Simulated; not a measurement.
Mn on the Si site (Mn_Si) in 4H silicon carbide

Calculation: PBE, PAW (plane waves to 420 eV). The supercell holds 96 host sites (3×2×1 repeats of the orthorhombic cell), with a 2×2×2 shifted k-point sampling for the final energies. Site at the start: the Si(k) site. Energies of charged states are corrected for periodic images (point charge plus alignment at distant sites). Dielectric constants: PBE linear response of the host. Host gap at this level: 2.22 eV. These values are not converged in cell size to better than tenths of an eV. Levels are measured in PBE's own, too narrow, gap. Spin–orbit coupling is left out, and no Hubbard U is applied to the open shells. Each state is the lowest found from its start.

Formation energies E_f are given with the Fermi level at the valence-band maximum. Chemical conditions: C-rich (Δμ(Si) = -0.41 eV, Δμ(Mn) = -0.15 eV, bounded by Mn23C6 (Fm-3m); only phases computed here count, gases as isolated molecules at 0 K); Si-rich (Δμ(Si) = 0.00 eV, Δμ(Mn) = -0.046 eV, bounded by Mn23C6 (Fm-3m); only phases computed here count, gases as isolated molecules at 0 K). Manganese silicides don't bound these conditions; counting them would lower Δμ(Mn) and raise the formation energies, most of all on the Si-rich side, but leave the transition levels as they are. Reference phases: Mn: fcc-type Mn, layered antiferromagnet, Si: silicon.

```csv
charge,moment (μB),largest move off a lattice site (Å),image correction with alignment (eV),"E_f, C-rich (eV)","E_f, Si-rich (eV)",above the lowest spin state (eV)
+1,2.0,0.03,0.23,1.82,2.13,0.00
+1†,not spin-polarised,0.03,0.22,–,–,0.93
0,3.0,0.10,0.00,2.86,3.16,0.00
0,1.0,0.04,0.00,3.00,3.30,0.13
−1,4.0,0.13,0.11,4.32,4.63,0.00
−1,not spin-polarised,0.06,0.12,4.92,5.22,0.60
−2,5.0,0.17,0.55,6.27,6.58,0.00
−2,5.0,0.17,0.55,6.27,6.58,0.00
```

† A higher spin state that isn't settled.

Starting moments that weren't kept: charge −2 began with 1 μB and ended with 5.0.

Transition levels above the valence-band maximum: ε(+1/0) = 1.04 eV; ε(0/−1) = 1.46 eV; ε(−1/−2) = 1.95 eV. On the lower envelope of the bound states, inside the gap: (+1/0) at 1.04 eV; (0/−1) at 1.46 eV; (−1/−2) at 1.95 eV.

Flagged in the runs: a host whose relaxation on this sampling wasn't shown to rest.
